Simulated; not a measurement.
Structure of amorphous Si18Na6Ca3O42 (periodic cell):

```yaml
crystal:
  lattice:
    - [10.35212, 0.09612, 0.21799]
    - [0.09612, 10.04884, -0.06573]
    - [0.21799, -0.06573, 9.78935]
  atoms:
    - { symbol: Si, position: [0.19009, 0.72916, 0.65680] }
    - { symbol: Si, position: [0.04155, 0.48974, 0.13408] }
    - { symbol: Si, position: [0.10948, 0.77455, 0.38430] }
    - { symbol: Si, position: [0.08068, 0.05587, 0.40676] }
    - { symbol: Si, position: [0.99934, 0.24998, 0.61735] }
    - { symbol: Si, position: [0.02025, 0.53597, 0.53900] }
    - { symbol: Si, position: [0.75502, 0.45830, 0.24479] }
    - { symbol: Si, position: [0.39300, 0.28386, 0.80553] }
    - { symbol: Si, position: [0.55574, 0.05669, 0.90512] }
    - { symbol: Si, position: [0.58817, 0.98350, 0.19933] }
    - { symbol: Si, position: [0.74541, 0.59228, 0.52744] }
    - { symbol: Si, position: [0.79568, 0.05828, 0.69764] }
    - { symbol: Si, position: [0.96396, 0.85720, 0.85901] }
    - { symbol: Si, position: [0.14624, 0.76476, 0.06451] }
    - { symbol: Si, position: [0.11830, 0.28945, 0.90809] }
    - { symbol: Si, position: [0.39996, 0.78117, 0.87134] }
    - { symbol: Si, position: [0.58387, 0.53321, 0.79280] }
    - { symbol: Si, position: [0.68587, 0.88853, 0.45163] }
    - { symbol: Na, position: [0.91290, 0.15565, 0.10607] }
    - { symbol: Na, position: [0.20594, 0.03829, 0.77077] }
    - { symbol: Na, position: [0.55490, 0.29461, 0.13041] }
    - { symbol: Na, position: [0.19745, 0.20859, 0.19647] }
    - { symbol: Na, position: [0.47191, 0.70653, 0.33718] }
    - { symbol: Na, position: [0.78364, 0.18313, 0.38591] }
    - { symbol: Ca, position: [0.40530, 0.07520, 0.47067] }
    - { symbol: Ca, position: [0.67849, 0.69433, 0.05008] }
    - { symbol: Ca, position: [0.91207, 0.53059, 0.85446] }
    - { symbol: O, position: [0.12828, 0.57813, 0.65287] }
    - { symbol: O, position: [0.99005, 0.14527, 0.31806] }
    - { symbol: O, position: [0.89939, 0.99836, 0.80539] }
    - { symbol: O, position: [0.75830, 0.46978, 0.41791] }
    - { symbol: O, position: [0.16623, 0.77869, 0.22782] }
    - { symbol: O, position: [0.46344, 0.92920, 0.86725] }
    - { symbol: O, position: [0.77446, 0.96852, 0.56265] }
    - { symbol: O, position: [0.23040, 0.04617, 0.35961] }
    - { symbol: O, position: [0.70395, 0.50272, 0.88506] }
    - { symbol: O, position: [0.75745, 0.30484, 0.20134] }
    - { symbol: O, position: [0.08356, 0.62037, 0.03370] }
    - { symbol: O, position: [0.53429, 0.89413, 0.48745] }
    - { symbol: O, position: [0.08023, 0.82479, 0.73636] }
    - { symbol: O, position: [0.64145, 0.03641, 0.04011] }
    - { symbol: O, position: [0.04007, 0.31052, 0.76376] }
    - { symbol: O, position: [0.50565, 0.10761, 0.26557] }
    - { symbol: O, position: [0.12409, 0.14423, 0.96605] }
    - { symbol: O, position: [0.03420, 0.63323, 0.40889] }
    - { symbol: O, position: [0.71814, 0.95963, 0.30023] }
    - { symbol: O, position: [0.62840, 0.54323, 0.20325] }
    - { symbol: O, position: [0.85755, 0.74722, 0.88751] }
    - { symbol: O, position: [0.14726, 0.43223, 0.22672] }
    - { symbol: O, position: [0.48445, 0.41244, 0.77352] }
    - { symbol: O, position: [0.26231, 0.35368, 0.88279] }
    - { symbol: O, position: [0.74175, 0.73291, 0.44817] }
    - { symbol: O, position: [0.01545, 0.38516, 0.00192] }
    - { symbol: O, position: [0.53810, 0.83668, 0.16440] }
    - { symbol: O, position: [0.62283, 0.58231, 0.63629] }
    - { symbol: O, position: [0.46604, 0.19353, 0.92669] }
    - { symbol: O, position: [0.32560, 0.75035, 0.72966] }
    - { symbol: O, position: [0.88853, 0.53459, 0.17902] }
    - { symbol: O, position: [0.08205, 0.11707, 0.57231] }
    - { symbol: O, position: [0.22554, 0.76837, 0.49701] }
    - { symbol: O, position: [0.65649, 0.08379, 0.77653] }
    - { symbol: O, position: [0.02001, 0.37620, 0.51399] }
    - { symbol: O, position: [0.87899, 0.57607, 0.61805] }
    - { symbol: O, position: [0.01921, 0.90233, 0.42298] }
    - { symbol: O, position: [0.51184, 0.66486, 0.87834] }
    - { symbol: O, position: [0.04973, 0.87704, 0.99801] }
    - { symbol: O, position: [0.84644, 0.20417, 0.63876] }
    - { symbol: O, position: [0.36505, 0.18797, 0.67940] }
    - { symbol: O, position: [0.29138, 0.77501, 0.99462] }
```

Methods: PBE, scalar-relativistic without spin-orbit coupling; r2SCAN, scalar-relativistic without spin-orbit coupling; HSE06, scalar-relativistic without spin-orbit coupling. Neutral PBE cell, relaxed at the zone centre; sampling for pressure and energy: a 2×2×2 Γ-centred mesh; Fermi-Dirac width 0.02 eV; no spin polarisation. Exact exchange is cut at the faces of this 10 Å cell, which leaves hybrid gaps a finite-size error.

It comes from a melt-quench run on a machine-learned potential (CHGNet), relaxed afterwards by DFT. O atoms were pushed apart during the dynamics, to hinder bonds among them. The hot cell started wider than the set density and was brought back towards it in steps. It is the lowest in DFT energy of 2 quenches. It is a model cell: composition and starting density were chosen by hand, and all elements were melted together. No dispersion term was used. The simulated quench is rapid and tends to freeze in more defects than a deposited or slowly cooled glass has. Values belong to this one cell and scatter from quench to quench. Volume and shape were free in the relaxation.

Task: Give the spacing of the highest filled and lowest empty levels, and check that the relaxed cell is free of pressure on a denser mesh.

Result: 
| Item | Result |
|---|---|
| Pressure on a 2×2×2 Γ-centred mesh | 0.00 GPa |
| Largest force and stress component on that mesh (the relaxation ran on the zone centre alone) | 0.03 eV/Å and 0.0 GPa |
| Level gap on a 2×2×2 Γ-centred mesh (PBE) | 3.59 eV |
| Level gap at the zone centre (PBE) | 3.59 eV |
| Level gap at the zone centre (r2SCAN) | 4.16 eV |
| Level gap at the zone centre (HSE06) | 5.20 eV |
| Distance between the nearest levels spread over more than a fifth of the atoms or a third of the atoms of their main element (six at least) (PBE, zone centre) | 4.84 eV |

Task: At PBE and the zone centre, how localised are the states just below and above the Fermi level (participation number: the atoms over which a state spreads)?

Result: The highest filled state is spread over 3.5 atoms' worth, largest on O49, with weights by element (charge in smoothed Voronoi cells) O 0.93, Si 0.05, Na 0.01. The lowest empty state is spread over 58.4 atoms' worth, largest on Na23, with weights by element (charge in smoothed Voronoi cells) O 0.62, Si 0.17, Na 0.15.

At PBE the levels at the filled edge of the gap are localised (band-tail or defect states), and the nearest spread-out levels lie 4.8 eV apart at the zone centre.

Neighbours within Si-Si 2.60 Å, Si-Na 3.05 Å, Si-Ca 3.16 Å, Si-O 1.92 Å, Na-Na 3.65 Å, Na-Ca 3.76 Å, Na-O 2.90 Å, Ca-Ca 3.87 Å, Ca-O 2.90 Å, O-O 1.58 Å count as bonded. Two cations that share two anions don't count as bonded, nor two that share one unless they lie closer than Si-Si 2.38 Å, Si-Na 2.96 Å, Si-Ca 3.07 Å, Na-Na 3.55 Å, Na-Ca 3.66 Å, Ca-Ca 3.77 Å.
